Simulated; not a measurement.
A periodic model of molten B$_{24}$Te$_{80}$: The frame is taken from the liquid, at a set temperature of 1300 K (mean kinetic temperature of the stretch 1327 K), run with the CHGNet potential and a short-range wall. The volume is set by the preparation, not predicted. It is a model cell: composition and starting density were chosen by hand, and all elements were melted together. Levels lie close to the Fermi energy in this frame, and no moments were tried. The stretch lasted under a few ps.

```
B3Te10
1.0
   14.29923     0.00000     0.00000
    0.00000    14.29923     0.00000
    0.00000     0.00000    14.29923
B Te
24 80
Direct
  0.66500   0.83253   0.75411
  0.79197   0.10364   0.42420
  0.43706   0.23458   0.92553
  0.85913   0.26394   0.71045
  0.96586   0.44396   0.72515
  0.93763   0.70599   0.96273
  0.11905   0.81242   0.44973
  0.88063   0.36210   0.76475
  0.47076   0.98898   0.22890
  0.92372   0.79499   0.89674
  0.48640   0.64182   0.77549
  0.97506   0.44484   0.93708
  0.01480   0.69373   0.86321
  0.75185   0.25206   0.64753
  0.06790   0.62882   0.78865
  0.94337   0.38365   0.85538
  0.49791   0.90435   0.54015
  0.37072   0.50738   0.35330
  0.94559   0.91303   0.88813
  0.07974   0.95042   0.12905
  0.40466   0.10715   0.85186
  0.83430   0.05205   0.32379
  0.02515   0.42980   0.62821
  0.37224   0.06918   0.75349
  0.10103   0.49093   0.85160
  0.86063   0.53561   0.66659
  0.12427   0.84349   0.05136
  0.14651   0.52976   0.58791
  0.67216   0.49577   0.05107
  0.35462   0.08854   0.16405
  0.47729   0.82910   0.26578
  0.99529   0.44582   0.45560
  0.70407   0.45791   0.40370
  0.16560   0.08758   0.08137
  0.76705   0.13397   0.75983
  0.59908   0.06993   0.25935
  0.32696   0.45778   0.78075
  0.55682   0.27574   0.25051
  0.76673   0.71806   0.74241
  0.80199   0.23866   0.38319
  0.67819   0.59981   0.57141
  0.47380   0.44928   0.23165
  0.52413   0.57652   0.91567
  0.52533   0.32663   0.83485
  0.79160   0.82886   0.51201
  0.70522   0.31672   0.11053
  0.95353   0.60441   0.35097
  0.29248   0.68124   0.02054
  0.27152   0.17314   0.36880
  0.70202   0.71320   0.03664
  0.07633   0.88275   0.57808
  0.13191   0.53518   0.06054
  0.15726   0.33913   0.62858
  0.83748   0.46941   0.19649
  0.93028   0.31342   0.16231
  0.32856   0.67745   0.72767
  0.95734   0.26870   0.95010
  0.71987   0.88326   0.88957
  0.00159   0.81524   0.36592
  0.46617   0.29574   0.05763
  0.06689   0.25754   0.38629
  0.03575   0.70291   0.66263
  0.62911   0.86372   0.59796
  0.44226   0.01417   0.45970
  0.22268   0.94737   0.45256
  0.05233   0.99879   0.85209
  0.75386   0.91443   0.33124
  0.48849   0.22514   0.47887
  0.35511   0.48845   0.06921
  0.26141   0.60225   0.31498
  0.75366   0.34352   0.82144
  0.97758   0.04823   0.35776
  0.45950   0.12519   0.64929
  0.58397   0.66252   0.21965
  0.76301   0.11458   0.98098
  0.60530   0.54427   0.74194
  0.33631   0.01060   0.95146
  0.52726   0.78204   0.78888
  0.80495   0.10545   0.18155
  0.24434   0.72908   0.46742
  0.93511   0.89291   0.14996
  0.54217   0.08762   0.90361
  0.97450   0.71028   0.12130
  0.94883   0.15573   0.64382
  0.17921   0.91865   0.24003
  0.06748   0.44760   0.21088
  0.55539   0.91686   0.10162
  0.29671   0.93349   0.73509
  0.24069   0.35259   0.24587
  0.15484   0.76377   0.83657
  0.88626   0.55753   0.98118
  0.94489   0.02352   0.01085
  0.66111   0.32805   0.56715
  0.30807   0.27682   0.90620
  0.08640   0.19782   0.82337
  0.14876   0.13703   0.58979
  0.41142   0.36858   0.61957
  0.44582   0.54912   0.47923
  0.47447   0.76586   0.01541
  0.44286   0.77308   0.49473
  0.85801   0.93248   0.75813
  0.74861   0.07654   0.55457
  0.72490   0.68125   0.38574
  0.26251   0.42361   0.43162
```

The numbers are results of PBE, scalar-relativistic without spin-orbit coupling, PAW (unnamed code default set, large-core Te) (plane waves to 420 eV), not measurements. Sampling: the zone centre alone; Fermi-Dirac width 0.1 eV; no spin polarisation. One k-point is coarse where levels lie close to the Fermi energy, as here: forces can move by some tenths of an eV/Å on a denser mesh.

Problem. What static pressure (without the ions' kinetic part) does the frame have on this sampling and cutoff?

Solution. 5.49 GPa

Problem. List the forces that the calculation returns.

Solution. 
```json
[
 {"atom": "B1", "Fx": "-0.41", "Fy": "-0.83", "Fz": "0.03"},
 {"atom": "B2", "Fx": "0.78", "Fy": "-0.92", "Fz": "-1.98"},
 {"atom": "B3", "Fx": "3.64", "Fy": "-2.11", "Fz": "-1.56"},
 {"atom": "B4", "Fx": "-1.31", "Fy": "-0.27", "Fz": "-2.13"},
 {"atom": "B5", "Fx": "-0.36", "Fy": "-1.11", "Fz": "0.41"},
 {"atom": "B6", "Fx": "0.92", "Fy": "-0.93", "Fz": "-0.64"},
 {"atom": "B7", "Fx": "1.01", "Fy": "0.31", "Fz": "0.59"},
 {"atom": "B8", "Fx": "3.16", "Fy": "0.72", "Fz": "-2.08"},
 {"atom": "B9", "Fx": "-0.31", "Fy": "-0.25", "Fz": "-0.79"},
 {"atom": "B10", "Fx": "1.25", "Fy": "0.93", "Fz": "0.16"},
 {"atom": "B11", "Fx": "-0.98", "Fy": "-0.73", "Fz": "-0.48"},
 {"atom": "B12", "Fx": "0.74", "Fy": "1.69", "Fz": "0.63"},
 {"atom": "B13", "Fx": "-1.41", "Fy": "1.37", "Fz": "1.71"},
 {"atom": "B14", "Fx": "1.83", "Fy": "-0.74", "Fz": "0.80"},
 {"atom": "B15", "Fx": "-0.32", "Fy": "0.05", "Fz": "1.33"},
 {"atom": "B16", "Fx": "-0.80", "Fy": "0.44", "Fz": "-1.93"},
 {"atom": "B17", "Fx": "-0.55", "Fy": "-0.09", "Fz": "-0.40"},
 {"atom": "B18", "Fx": "1.13", "Fy": "-0.50", "Fz": "0.17"},
 {"atom": "B19", "Fx": "-2.52", "Fy": "-2.90", "Fz": "0.32"},
 {"atom": "B20", "Fx": "-0.40", "Fy": "3.21", "Fz": "1.43"},
 {"atom": "B21", "Fx": "-0.95", "Fy": "0.85", "Fz": "1.64"},
 {"atom": "B22", "Fx": "-1.22", "Fy": "-0.63", "Fz": "1.40"},
 {"atom": "B23", "Fx": "1.01", "Fy": "-0.28", "Fz": "-0.44"},
 {"atom": "B24", "Fx": "-1.38", "Fy": "-1.31", "Fz": "-1.19"},
 {"atom": "Te25", "Fx": "0.21", "Fy": "-0.63", "Fz": "-1.13"},
 {"atom": "Te26", "Fx": "0.52", "Fy": "-0.20", "Fz": "0.20"},
 {"atom": "Te27", "Fx": "2.71", "Fy": "-2.76", "Fz": "-2.64"},
 {"atom": "Te28", "Fx": "0.28", "Fy": "1.69", "Fz": "0.22"},
 {"atom": "Te29", "Fx": "-0.25", "Fy": "0.45", "Fz": "0.03"},
 {"atom": "Te30", "Fx": "0.71", "Fy": "-0.09", "Fz": "0.30"},
 {"atom": "Te31", "Fx": "-0.60", "Fy": "0.82", "Fz": "0.71"},
 {"atom": "Te32", "Fx": "-0.43", "Fy": "-1.13", "Fz": "0.91"},
 {"atom": "Te33", "Fx": "0.11", "Fy": "0.79", "Fz": "-0.05"},
 {"atom": "Te34", "Fx": "-1.01", "Fy": "0.05", "Fz": "-0.50"},
 {"atom": "Te35", "Fx": "-0.62", "Fy": "0.06", "Fz": "1.90"},
 {"atom": "Te36", "Fx": "0.06", "Fy": "0.03", "Fz": "0.50"},
 {"atom": "Te37", "Fx": "-0.03", "Fy": "0.18", "Fz": "0.11"},
 {"atom": "Te38", "Fx": "0.15", "Fy": "-0.92", "Fz": "1.45"},
 {"atom": "Te39", "Fx": "0.81", "Fy": "-0.18", "Fz": "0.10"},
 {"atom": "Te40", "Fx": "-0.16", "Fy": "2.79", "Fz": "-0.69"},
 {"atom": "Te41", "Fx": "-0.24", "Fy": "0.36", "Fz": "-1.39"},
 {"atom": "Te42", "Fx": "-0.79", "Fy": "1.70", "Fz": "0.98"},
 {"atom": "Te43", "Fx": "-1.06", "Fy": "-0.45", "Fz": "0.74"},
 {"atom": "Te44", "Fx": "0.28", "Fy": "0.07", "Fz": "-0.55"},
 {"atom": "Te45", "Fx": "2.65", "Fy": "0.21", "Fz": "-0.99"},
 {"atom": "Te46", "Fx": "0.00", "Fy": "-1.10", "Fz": "-0.35"},
 {"atom": "Te47", "Fx": "0.02", "Fy": "0.75", "Fz": "-0.32"},
 {"atom": "Te48", "Fx": "-0.05", "Fy": "-0.36", "Fz": "0.21"},
 {"atom": "Te49", "Fx": "-0.11", "Fy": "0.24", "Fz": "0.05"},
 {"atom": "Te50", "Fx": "-0.08", "Fy": "0.32", "Fz": "0.43"},
 {"atom": "Te51", "Fx": "0.14", "Fy": "0.79", "Fz": "1.12"},
 {"atom": "Te52", "Fx": "0.56", "Fy": "0.78", "Fz": "-0.53"},
 {"atom": "Te53", "Fx": "-0.09", "Fy": "-1.29", "Fz": "0.55"},
 {"atom": "Te54", "Fx": "-0.82", "Fy": "1.21", "Fz": "0.84"},
 {"atom": "Te55", "Fx": "-0.01", "Fy": "-1.54", "Fz": "0.20"},
 {"atom": "Te56", "Fx": "1.25", "Fy": "-1.34", "Fz": "-0.06"},
 {"atom": "Te57", "Fx": "0.59", "Fy": "-0.82", "Fz": "1.02"},
 {"atom": "Te58", "Fx": "-0.65", "Fy": "0.53", "Fz": "0.57"},
 {"atom": "Te59", "Fx": "-1.40", "Fy": "-0.11", "Fz": "-1.40"},
 {"atom": "Te60", "Fx": "0.55", "Fy": "-0.26", "Fz": "1.17"},
 {"atom": "Te61", "Fx": "0.17", "Fy": "-0.20", "Fz": "-0.23"},
 {"atom": "Te62", "Fx": "-0.98", "Fy": "-0.85", "Fz": "-0.88"},
 {"atom": "Te63", "Fx": "-0.93", "Fy": "0.43", "Fz": "1.47"},
 {"atom": "Te64", "Fx": "0.07", "Fy": "0.06", "Fz": "0.01"},
 {"atom": "Te65", "Fx": "-0.32", "Fy": "0.74", "Fz": "-0.12"},
 {"atom": "Te66", "Fx": "4.43", "Fy": "0.32", "Fz": "-1.58"},
 {"atom": "Te67", "Fx": "0.01", "Fy": "0.01", "Fz": "-0.57"},
 {"atom": "Te68", "Fx": "0.26", "Fy": "0.90", "Fz": "-1.42"},
 {"atom": "Te69", "Fx": "-0.61", "Fy": "0.48", "Fz": "-0.15"},
 {"atom": "Te70", "Fx": "-0.85", "Fy": "0.87", "Fz": "-1.64"},
 {"atom": "Te71", "Fx": "-3.64", "Fy": "0.28", "Fz": "2.00"},
 {"atom": "Te72", "Fx": "1.63", "Fy": "-0.32", "Fz": "0.58"},
 {"atom": "Te73", "Fx": "0.81", "Fy": "0.12", "Fz": "0.05"},
 {"atom": "Te74", "Fx": "0.88", "Fy": "-0.65", "Fz": "-0.22"},
 {"atom": "Te75", "Fx": "-0.55", "Fy": "0.00", "Fz": "-0.67"},
 {"atom": "Te76", "Fx": "-0.34", "Fy": "-0.78", "Fz": "-0.08"},
 {"atom": "Te77", "Fx": "-0.52", "Fy": "-0.48", "Fz": "0.66"},
 {"atom": "Te78", "Fx": "-1.21", "Fy": "2.27", "Fz": "0.28"},
 {"atom": "Te79", "Fx": "0.40", "Fy": "0.33", "Fz": "-0.21"},
 {"atom": "Te80", "Fx": "-0.39", "Fy": "-0.84", "Fz": "0.43"},
 {"atom": "Te81", "Fx": "-2.03", "Fy": "0.84", "Fz": "2.40"},
 {"atom": "Te82", "Fx": "1.35", "Fy": "0.04", "Fz": "0.46"},
 {"atom": "Te83", "Fx": "0.16", "Fy": "-1.29", "Fz": "-0.63"},
 {"atom": "Te84", "Fx": "1.29", "Fy": "-0.52", "Fz": "-0.19"},
 {"atom": "Te85", "Fx": "0.79", "Fy": "-0.94", "Fz": "1.22"},
 {"atom": "Te86", "Fx": "0.37", "Fy": "0.24", "Fz": "1.20"},
 {"atom": "Te87", "Fx": "0.50", "Fy": "1.38", "Fz": "0.31"},
 {"atom": "Te88", "Fx": "0.37", "Fy": "1.15", "Fz": "0.27"},
 {"atom": "Te89", "Fx": "0.13", "Fy": "-0.91", "Fz": "-0.74"},
 {"atom": "Te90", "Fx": "0.27", "Fy": "0.18", "Fz": "0.27"},
 {"atom": "Te91", "Fx": "-0.89", "Fy": "0.15", "Fz": "-0.10"},
 {"atom": "Te92", "Fx": "-1.43", "Fy": "1.35", "Fz": "-0.88"},
 {"atom": "Te93", "Fx": "-0.81", "Fy": "0.50", "Fz": "-0.62"},
 {"atom": "Te94", "Fx": "-4.91", "Fy": "0.92", "Fz": "-0.86"},
 {"atom": "Te95", "Fx": "0.59", "Fy": "0.62", "Fz": "-0.99"},
 {"atom": "Te96", "Fx": "-0.08", "Fy": "0.14", "Fz": "0.03"},
 {"atom": "Te97", "Fx": "0.19", "Fy": "0.41", "Fz": "-0.08"},
 {"atom": "Te98", "Fx": "0.36", "Fy": "-0.24", "Fz": "0.78"},
 {"atom": "Te99", "Fx": "-0.27", "Fy": "-0.97", "Fz": "-0.37"},
 {"atom": "Te100", "Fx": "0.84", "Fy": "-0.14", "Fz": "-0.23"},
 {"atom": "Te101", "Fx": "0.14", "Fy": "0.12", "Fz": "-0.47"},
 {"atom": "Te102", "Fx": "-0.84", "Fy": "-0.71", "Fz": "1.63"},
 {"atom": "Te103", "Fx": "-0.48", "Fy": "-0.58", "Fz": "-0.86"},
 {"atom": "Te104", "Fx": "0.30", "Fy": "-1.06", "Fz": "0.04"}
]
```
(forces in eV/Å)
